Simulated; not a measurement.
A set of related cells and their band gap.

Cell A: Ba2YHO3 (I4mm), 7 atoms in the cell; this is a structure built by hand that this text hasn't matched to a measured one, k-point mesh 8×8×8 on the run's own vectors.
```
Ba2YHO3
1.0
    0.00000    -4.41258     0.00000
    4.41258     0.00000     0.00000
   -2.20629     2.20629     6.80049
Y O H Ba
1 3 1 2
Direct
  0.01168   0.01168   0.02336
  0.49222   0.99222   0.98445
  0.99222   0.49222   0.98445
  0.17251   0.17251   0.34503
  0.83073   0.83073   0.66146
  0.36346   0.36346   0.72693
  0.63716   0.63716   0.27433
```

Cell B: Ba2YHO3 (Immm), 7 atoms in the cell; this is a structure built by hand that this text hasn't matched to a measured one, k-point mesh 8×8×8 on the run's own vectors.
```xyz
7
Lattice="0.0000 -4.4030 0.0000 4.2034 0.0000 0.0000 -2.1017 2.2015 6.8924" Properties=species:S:1:pos:R:3 pbc="T T T"
Y      0.0000     0.0000     0.0000
O      0.0000    -2.2015     0.0000
H      2.1017     0.0000     0.0000
O      0.0000     0.0000     2.2622
O      2.1017    -2.2015     4.6301
Ba     0.0000     0.0000     4.7931
Ba     2.1017    -2.2015     2.0993
```

Plane-wave PAW calculations with the program, its default PAW set, cutoff 420 eV, 500 eV for r2SCAN. The structures are at rest with PBE; other levels are single points on them. Neutral cells; Fermi-Dirac smearing of at most 0.05 eV in the solids, energies taken to zero width. The lattices are those relaxed with PBE, so at other levels the solids can be strained, which adds to the spread. The structures are the rest points that the relaxations reached, not proven lowest. Spin-orbit coupling is left out. A dispersion term ran beside these levels; it doesn't touch the electrons. Gaps are highest filled to lowest empty Kohn-Sham level on the run's k-point mesh, states of defects and surfaces included; edges off the mesh make the true gap smaller, and under 0.08 eV counts as none; a gap is called direct where the least direct separation is within 0.02 eV of it.

### Question
Give the band gap (eV) at the level PBE, cell by cell.

### Answer
```csv
cell,PBE
A,3.74 (indirect)
B,3.15 (direct)
```

With PBE the value of A exceeds that of B by 0.59 eV.

### Question
How do the other levels compare?

### Answer
```tsv
system	r2SCAN
A	4.13 (indirect)
B	3.61 (direct)
```

With r2SCAN the value of A exceeds that of B by 0.52 eV.
